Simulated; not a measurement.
Start of a relaxation of (ZnO)6/(TiN)6 rock salt (001) superlattice on TiN (ZnO held in this type, which need not be the stable form):

```yaml
crystal:
  lattice:
    - [3.00284, 0.00000, 0.00000]
    - [0.00000, 3.00284, 0.00000]
    - [0.00000, 0.00000, 25.89342]
  atoms:
    - { symbol: Zn, position: [0.00000, 0.00000, 0.00000] }
    - { symbol: O, position: [0.50000, 0.50000, 0.00000] }
    - { symbol: Zn, position: [0.50000, 0.50000, 0.08465] }
    - { symbol: O, position: [0.00000, 0.00000, 0.08465] }
    - { symbol: Zn, position: [0.00000, 0.00000, 0.16929] }
    - { symbol: O, position: [0.50000, 0.50000, 0.16929] }
    - { symbol: Zn, position: [0.50000, 0.50000, 0.25394] }
    - { symbol: O, position: [0.00000, 0.00000, 0.25394] }
    - { symbol: Zn, position: [0.00000, 0.00000, 0.33858] }
    - { symbol: O, position: [0.50000, 0.50000, 0.33858] }
    - { symbol: Zn, position: [0.50000, 0.50000, 0.42323] }
    - { symbol: O, position: [0.00000, 0.00000, 0.42323] }
    - { symbol: Ti, position: [0.00000, 0.00000, 0.50656] }
    - { symbol: N, position: [0.50000, 0.50000, 0.50656] }
    - { symbol: Ti, position: [0.50000, 0.50000, 0.58858] }
    - { symbol: N, position: [0.00000, 0.00000, 0.58858] }
    - { symbol: Ti, position: [0.00000, 0.00000, 0.67060] }
    - { symbol: N, position: [0.50000, 0.50000, 0.67060] }
    - { symbol: Ti, position: [0.50000, 0.50000, 0.75262] }
    - { symbol: N, position: [0.00000, 0.00000, 0.75262] }
    - { symbol: Ti, position: [0.00000, 0.00000, 0.83465] }
    - { symbol: N, position: [0.50000, 0.50000, 0.83465] }
    - { symbol: Ti, position: [0.50000, 0.50000, 0.91667] }
    - { symbol: N, position: [0.00000, 0.00000, 0.91667] }
```

The numbers are results of PBE (plane waves to 420 eV, PAW), not measurements. Spin–orbit coupling is left out; the runs are not spin-polarised. Its k-point mesh 12×12×2, Fermi–Dirac width 0.05 eV.

Held fixed: cell quantities a, b, angles; free forces relaxed under 0.02 eV/Å.

Task: What does it relax into, and how much energy is released?

Result: The energy falls by 0.207 eV, and the end has space group P4/nmm, which the start had and the run cannot lower.

```yaml
crystal:
  lattice:
    - [3.00284, 0.00000, 0.00000]
    - [0.00000, 3.00284, 0.00000]
    - [0.00000, 0.00000, 26.21062]
  atoms:
    - { symbol: Zn, position: [0.00000, 0.00000, 0.99917] }
    - { symbol: O, position: [0.50000, 0.50000, 0.99700] }
    - { symbol: Zn, position: [0.50000, 0.50000, 0.08413] }
    - { symbol: O, position: [0.00000, 0.00000, 0.08270] }
    - { symbol: Zn, position: [0.00000, 0.00000, 0.16915] }
    - { symbol: O, position: [0.50000, 0.50000, 0.16862] }
    - { symbol: Zn, position: [0.50000, 0.50000, 0.25408] }
    - { symbol: O, position: [0.00000, 0.00000, 0.25461] }
    - { symbol: Zn, position: [0.00000, 0.00000, 0.33910] }
    - { symbol: O, position: [0.50000, 0.50000, 0.34053] }
    - { symbol: Zn, position: [0.50000, 0.50000, 0.42406] }
    - { symbol: O, position: [0.00000, 0.00000, 0.42623] }
    - { symbol: Ti, position: [0.00000, 0.00000, 0.51212] }
    - { symbol: N, position: [0.50000, 0.50000, 0.50841] }
    - { symbol: Ti, position: [0.50000, 0.50000, 0.59079] }
    - { symbol: N, position: [0.00000, 0.00000, 0.58996] }
    - { symbol: Ti, position: [0.00000, 0.00000, 0.66995] }
    - { symbol: N, position: [0.50000, 0.50000, 0.67186] }
    - { symbol: Ti, position: [0.50000, 0.50000, 0.75328] }
    - { symbol: N, position: [0.00000, 0.00000, 0.75136] }
    - { symbol: Ti, position: [0.00000, 0.00000, 0.83244] }
    - { symbol: N, position: [0.50000, 0.50000, 0.83327] }
    - { symbol: Ti, position: [0.50000, 0.50000, 0.91111] }
    - { symbol: N, position: [0.00000, 0.00000, 0.91482] }
```
